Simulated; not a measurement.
PbS: point defects

Base system: an 8-atom supercell of PbS in the rock salt structure (space group Fm-3m, No. 225; a = 6.009 Å) at its relaxed geometry.

One neutral defect a cell, atoms relaxed at fixed cell.

Computed with PBE/PAW, scalar-relativistic without spin-orbit coupling.

```csv
change,pressure,largest displacement of a host atom from its site in the perfect cell (common shift of the host atoms taken out)
perfect supercell,0.1 GPa,–
"H interstitial (started 2.60 Å from the nearest host atom), symmetric start",0.5 GPa,0.10 Å
Pb vacancy,-2.4 GPa,0.21 Å
Pb interstitial (started 2.60 Å from the nearest host atom),6.7 GPa,1.36 Å
"S on a Pb site (antisite), symmetric start",-2.9 GPa,0.00 Å
O on a S site,0.5 GPa,0.56 Å
```

PbS itself is non-magnetic; the defect cells were run spin-polarised from small starting moments. The cell is small, so the values are those of an ordered compound at a high defect concentration; dilute-limit values will differ. A case with no gap was solved on a k-mesh chosen for an insulator, which is coarse for it. Defects with a symmetric start kept the site's symmetry and may sit on a saddle; the others started slightly shaken. For the S antisite, symmetry fixes every atom of this small cell, so its 0.00 Å is imposed and doesn't show that the lattice stays unrelaxed around such a defect. Seeded moments were not kept for Pb interstitial (started 2.60 Å from the nearest host atom) and O on a S site.
